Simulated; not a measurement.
Consider AlSb in the zinc blende structure (space group F-43m, No. 216; a = 6.157 Å).

It is then changed as follows: an isotropic linear strain of +2.32 %, atoms relaxed at fixed cell.

Levels (PAW, earlier PAW set): PBEsol (420 eV, no SOC); r2SCAN (500 eV, scalar-relativistic without spin-orbit coupling); HSE06 (420 eV, without spin-orbit coupling); PBEsol+SOC (420 eV, with spin-orbit coupling); HSE06+SOC (420 eV, with spin-orbit coupling).

One geometry, relaxed with PBEsol, under each level:

Notes on the quantities. hole mass: degenerate bands, along [100].

The valence-band top lists the three highest levels at Γ (Kramers pairs under SOC), from the VBM.

| level | band gap | lowest conduction level above the VBM at special points | valence-band top at Γ | electron mass | hole mass | pressure |
|---|---|---|---|---|---|---|
| PBEsol | 0.96 eV | Γ 0.96 eV; L 1.09 eV; X 1.26 eV; K 1.67 eV | 0.00, 0.00, 0.00 eV | 0.061 mₑ (at Γ) | 0.061, 0.38, 0.38 mₑ (at Γ) | -3.17 GPa |
| r2SCAN | ___ | ___ | – | ___ | ___ | ___ |
| HSE06 | 1.74 eV | Γ 1.74 eV; L 1.75 eV; X 1.90 eV | – | – | – | – |
| PBEsol+SOC | 0.76 eV | Γ 0.76 eV; L 0.89 eV; X 1.06 eV; K 1.46 eV | 0.00, 0.00, -0.66 eV | 0.057 mₑ (at Γ) | 0.066, 0.35 mₑ (at Γ) | -3.16 GPa |
| HSE06+SOC | ___ | ___ | ___ | – | – | – |

Q: Give the withheld r2SCAN and HSE06+SOC results.

A: 
- r2SCAN, band gap: 1.51 eV
- r2SCAN, lowest conduction level above the VBM at special points: Γ 1.55 eV; L 1.51 eV; X 1.62 eV; K 2.03 eV
- r2SCAN, electron mass: 1.6 mₑ along k, 0.12 mₑ across (at L)
- r2SCAN, hole mass: 0.086, 0.36, 0.36 mₑ (at Γ)
- r2SCAN, pressure: -2.87 GPa
- HSE06+SOC, band gap: 1.52 eV
- HSE06+SOC, lowest conduction level above the VBM at special points: Γ 1.52 eV; L 1.53 eV; X 1.67 eV
- HSE06+SOC, valence-band top at Γ: 0.00, 0.00, -0.71 eV

Single points use the geometry relaxed with PBEsol. Their cutoffs differ, which shifts pressures a little. The spin-orbit shifts are approximate. Spin-orbit coupling, missing from the scalar runs, can matter with Sb. Masses are band curvatures over ±0.01 Å⁻¹ around the edge. Along k means along the line from Γ to the band edge. No phonon test of stability was made.
